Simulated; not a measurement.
Start of a relaxation of ScSi (0 1 0) on silicon (1 1 0) (film strained to the substrate, faces as cut), prepared with a machine-learned potential:

```yaml
crystal:
  lattice:
    - [3.86787, 0.00000, -0.01016]
    - [3.86787, 10.94000, -0.06361]
    - [1.22075, 4.43088, 26.06156]
  atoms:
    - { symbol: Si, position: [0.51572, 0.18518, 0.12009] }
    - { symbol: Si, position: [0.02022, 0.68655, 0.11808] }
    - { symbol: Si, position: [0.89914, 0.30959, 0.12076] }
    - { symbol: Si, position: [0.38387, 0.81263, 0.11842] }
    - { symbol: Si, position: [0.16857, 0.96677, 0.04555] }
    - { symbol: Si, position: [0.85245, 0.45186, 0.04512] }
    - { symbol: Si, position: [0.54782, 0.09357, 0.04542] }
    - { symbol: Si, position: [0.23200, 0.57815, 0.04850] }
    - { symbol: Si, position: [0.52776, 0.13305, 0.26800] }
    - { symbol: Si, position: [0.02873, 0.63225, 0.26800] }
    - { symbol: Si, position: [0.90297, 0.25791, 0.26834] }
    - { symbol: Si, position: [0.40377, 0.75695, 0.26775] }
    - { symbol: Si, position: [0.27076, 0.90901, 0.19348] }
    - { symbol: Si, position: [0.77265, 0.41042, 0.19395] }
    - { symbol: Si, position: [0.64610, 0.03385, 0.19441] }
    - { symbol: Si, position: [0.14702, 0.53601, 0.19366] }
    - { symbol: Si, position: [0.54369, 0.07805, 0.41585] }
    - { symbol: Si, position: [0.05012, 0.57172, 0.41718] }
    - { symbol: Si, position: [0.91903, 0.20235, 0.41712] }
    - { symbol: Si, position: [0.42423, 0.69837, 0.41421] }
    - { symbol: Si, position: [0.28612, 0.85473, 0.34121] }
    - { symbol: Si, position: [0.78584, 0.35446, 0.34254] }
    - { symbol: Si, position: [0.66059, 0.98001, 0.34194] }
    - { symbol: Si, position: [0.16160, 0.47854, 0.34246] }
    - { symbol: Si, position: [0.59103, 0.00043, 0.56722] }
    - { symbol: Si, position: [0.06459, 0.52042, 0.56834] }
    - { symbol: Si, position: [0.96555, 0.12593, 0.56412] }
    - { symbol: Si, position: [0.44474, 0.64400, 0.55444] }
    - { symbol: Si, position: [0.30457, 0.80072, 0.48548] }
    - { symbol: Si, position: [0.81178, 0.29120, 0.49371] }
    - { symbol: Si, position: [0.68214, 0.92236, 0.48891] }
    - { symbol: Si, position: [0.18669, 0.41722, 0.49469] }
    - { symbol: Sc, position: [0.71281, 0.35519, 0.76440] }
    - { symbol: Sc, position: [0.37598, 0.69045, 0.76306] }
    - { symbol: Sc, position: [0.04949, 0.01967, 0.76354] }
    - { symbol: Sc, position: [0.39474, 0.15923, 0.84740] }
    - { symbol: Sc, position: [0.05345, 0.49219, 0.84669] }
    - { symbol: Sc, position: [0.72399, 0.82769, 0.84605] }
    - { symbol: Si, position: [0.72490, 0.31722, 0.87157] }
    - { symbol: Si, position: [0.38791, 0.65151, 0.87062] }
    - { symbol: Si, position: [0.06363, 0.98424, 0.87123] }
    - { symbol: Si, position: [0.37853, 0.19729, 0.73985] }
    - { symbol: Si, position: [0.04218, 0.53162, 0.73929] }
    - { symbol: Si, position: [0.71129, 0.86365, 0.73853] }
    - { symbol: Sc, position: [0.22947, 0.28398, 0.96321] }
    - { symbol: Sc, position: [0.88384, 0.61925, 0.95674] }
    - { symbol: Sc, position: [0.59626, 0.95078, 0.96074] }
    - { symbol: Sc, position: [0.86884, 0.23097, 0.65225] }
    - { symbol: Sc, position: [0.53187, 0.56124, 0.65392] }
    - { symbol: Sc, position: [0.18932, 0.90368, 0.64559] }
    - { symbol: Si, position: [0.20334, 0.38585, 0.67998] }
    - { symbol: Si, position: [0.86254, 0.72266, 0.67911] }
    - { symbol: Si, position: [0.53596, 0.05265, 0.68112] }
    - { symbol: Si, position: [0.90785, 0.13002, 0.93006] }
    - { symbol: Si, position: [0.55664, 0.46059, 0.92987] }
    - { symbol: Si, position: [0.23700, 0.79574, 0.93026] }
```

Level of theory: PBE (plane waves to 420 eV, PAW). Spin–orbit coupling is left out; the runs are not spin-polarised. Its k-point mesh 7×3×1, Fermi–Dirac width 0.05 eV.

Held fixed: cell quantities a, b, gamma; free forces relaxed under 0.04 eV/Å.

**Question.** What does it relax into, and how much energy is released?

**Answer.** The energy falls by 0.699 eV, and the end has space group P1.

```yaml
crystal:
  lattice:
    - [3.86781, -0.00015, -0.02370]
    - [3.86724, 10.93842, -0.20882]
    - [1.12881, 4.11561, 25.86503]
  atoms:
    - { symbol: Si, position: [0.53213, 0.17464, 0.12104] }
    - { symbol: Si, position: [0.04637, 0.67349, 0.11569] }
    - { symbol: Si, position: [0.91638, 0.30000, 0.12160] }
    - { symbol: Si, position: [0.40395, 0.80194, 0.11478] }
    - { symbol: Si, position: [0.13472, 0.96444, 0.04586] }
    - { symbol: Si, position: [0.93036, 0.42756, 0.04298] }
    - { symbol: Si, position: [0.50330, 0.09885, 0.04265] }
    - { symbol: Si, position: [0.29997, 0.55957, 0.04624] }
    - { symbol: Si, position: [0.55356, 0.12292, 0.26679] }
    - { symbol: Si, position: [0.04813, 0.62635, 0.26884] }
    - { symbol: Si, position: [0.92650, 0.24815, 0.26785] }
    - { symbol: Si, position: [0.42516, 0.75143, 0.26721] }
    - { symbol: Si, position: [0.31203, 0.89653, 0.19131] }
    - { symbol: Si, position: [0.77697, 0.40327, 0.19465] }
    - { symbol: Si, position: [0.68787, 0.02051, 0.19299] }
    - { symbol: Si, position: [0.15187, 0.52896, 0.19333] }
    - { symbol: Si, position: [0.55343, 0.08514, 0.41499] }
    - { symbol: Si, position: [0.07362, 0.56384, 0.41975] }
    - { symbol: Si, position: [0.92910, 0.20857, 0.41912] }
    - { symbol: Si, position: [0.44911, 0.68973, 0.41372] }
    - { symbol: Si, position: [0.30546, 0.85002, 0.34203] }
    - { symbol: Si, position: [0.80878, 0.34948, 0.34218] }
    - { symbol: Si, position: [0.67849, 0.97694, 0.34245] }
    - { symbol: Si, position: [0.18560, 0.47260, 0.34269] }
    - { symbol: Si, position: [0.60621, 0.99572, 0.56328] }
    - { symbol: Si, position: [0.03977, 0.56009, 0.57061] }
    - { symbol: Si, position: [0.97666, 0.12433, 0.56679] }
    - { symbol: Si, position: [0.40047, 0.70080, 0.56490] }
    - { symbol: Si, position: [0.31702, 0.80530, 0.48138] }
    - { symbol: Si, position: [0.81979, 0.29785, 0.49864] }
    - { symbol: Si, position: [0.69651, 0.92525, 0.48367] }
    - { symbol: Si, position: [0.18932, 0.42755, 0.50175] }
    - { symbol: Sc, position: [0.69330, 0.35928, 0.76027] }
    - { symbol: Sc, position: [0.35901, 0.69261, 0.76318] }
    - { symbol: Sc, position: [0.02842, 0.02350, 0.76369] }
    - { symbol: Sc, position: [0.37638, 0.16147, 0.84754] }
    - { symbol: Sc, position: [0.02805, 0.49680, 0.84613] }
    - { symbol: Sc, position: [0.70321, 0.82737, 0.84985] }
    - { symbol: Si, position: [0.70386, 0.32235, 0.86791] }
    - { symbol: Si, position: [0.36347, 0.65467, 0.87177] }
    - { symbol: Si, position: [0.04658, 0.98588, 0.87243] }
    - { symbol: Si, position: [0.36037, 0.19757, 0.74086] }
    - { symbol: Si, position: [0.02309, 0.53456, 0.73815] }
    - { symbol: Si, position: [0.69158, 0.86573, 0.74089] }
    - { symbol: Sc, position: [0.21068, 0.29219, 0.95808] }
    - { symbol: Sc, position: [0.85403, 0.61617, 0.96099] }
    - { symbol: Sc, position: [0.57005, 0.96434, 0.96100] }
    - { symbol: Sc, position: [0.85245, 0.22643, 0.65564] }
    - { symbol: Sc, position: [0.51387, 0.56523, 0.65409] }
    - { symbol: Sc, position: [0.18252, 0.89964, 0.64153] }
    - { symbol: Si, position: [0.18822, 0.38581, 0.67507] }
    - { symbol: Si, position: [0.84823, 0.72443, 0.67947] }
    - { symbol: Si, position: [0.52105, 0.05184, 0.68006] }
    - { symbol: Si, position: [0.88507, 0.13904, 0.92998] }
    - { symbol: Si, position: [0.53190, 0.46390, 0.92947] }
    - { symbol: Si, position: [0.20969, 0.79903, 0.93424] }
```
